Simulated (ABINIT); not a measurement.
A working ABINIT input for GeO2 (P3_121, 9 atoms in the cell) (DFT, PBE, plane waves, norm-conserving pseudopotentials (PseudoDojo nc-sr-05 PBE standard)):

```
# GeO2, PseudoDojo nc-sr-05 PBE standard
pp_dirpath "./"
pseudos "Ge.upf, O.upf"
acell 9.4239692745 9.4239692745 10.7238178120
rprim
         1.0000000000    0.0000000104    0.0000000000
        -0.5000000090    0.8660253986    0.0000000000
         0.0000000000    0.0000000000    1.0000000000
natom 9
ntypat 2
znucl 32 8
typat 1 1 1 2 2 2 2 2 2
xcart
         2.5946542937    4.4940731728   -0.0000000000
         4.2346605935    0.0000000441    3.5746059373
        -2.1173303349    3.6673236283    7.1492118747
         1.0069510834    3.2286485831    8.1072062659
         1.4124173178    7.4191177723    0.9579943912
        -2.4193685711    5.6750272371    4.5326003285
         2.2926160994    2.4863695578    2.6166115461
         5.7189357029    4.9327482832    9.7658234208
         6.1244020246    0.7422791024    6.1912174835
ecut 42 Ha
occopt 3
tsmear 0.00183747
nband 49
kptopt 1
ngkpt 3 3 3
nshiftk 1
shiftk 0 0 0
nstep 100
toldfe 1.0e-09
prtwf 0
prtden 0
enunit 2
```

The run converged in 12 iterations: free energy E − TS -9992.79 eV; top of the valence band (on the code's own zero) 0.02 eV; gap on the k-point mesh 3.54 eV; pressure 5.67 GPa; largest force (vector length) 0.375 eV/Å. Each of these slips is then made, one at a time:

(1)
```diff
-ecut 42 Ha
+ecut 10 Ha
```

(2)
```diff
-# GeO2, PseudoDojo nc-sr-05 PBE standard
+# GeO2, PseudoDojo nc-sr-04 LDA standard
+ixc 11
```

Task: Predict the outcome of each change.

Result: 
(1) A basis or grid far too coarse for these potentials. The run converged in 16 iterations without an error; against the sound input the free energy goes up by 130 eV/atom, the pressure goes from 5.67 to -1634 GPa, the largest force goes from 0.375 to 3.996 eV/Å and no clean gap remains on the mesh (levels overlap or are partly filled), against 3.54 eV before.

(2) Potentials made for another functional. The run converged in 12 iterations without an error; against the sound input the pressure goes from 5.67 to 4.68 GPa, the largest force goes from 0.375 to 0.237 eV/Å and the gap on the mesh goes from 3.539 to 3.684 eV.

The starting cell comes from a database of computed structures (which also holds hypothetical and non-ambient phases and stackings), without a prior relaxation at this level. In the base run, with a pressure of about 6 GPa the cell is away from its equilibrium volume at this level.

Left out of this page: 3 runs of the series outside the window shown, repeating another row's setting, or not comparable.
